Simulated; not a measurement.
Base system: Al₄C₃ (space group R-3m, No. 166; a = 3.338 Å, c = 24.980 Å (hexagonal axes)).

Levels (PAW): PBEsol (420 eV, no spin-orbit coupling); HSE06 (420 eV, no spin-orbit coupling).

Its gap is 1.25 eV with PBEsol and 2.14 eV with HSE06.

Perturbation: B takes the place of Al on all its sites, then cell and atoms are relaxed.

With PBEsol the gap becomes 0.90 eV.

**Question.** If the HSE06 correction stayed the same, what would the HSE06 gap be, and what does the HSE06 run give?

**Answer.** A rigid correction of +0.89 eV gives 1.79 eV. The HSE06 run gives 1.83 eV, so the correction itself changes by +0.04 eV.

Single points use the geometry relaxed with PBEsol. HSE06 gaps are upper bounds (no full band path). No phonon test of stability was made. As relaxed here, B4C3 is a hypothetical phase, not in the database extracts checked.
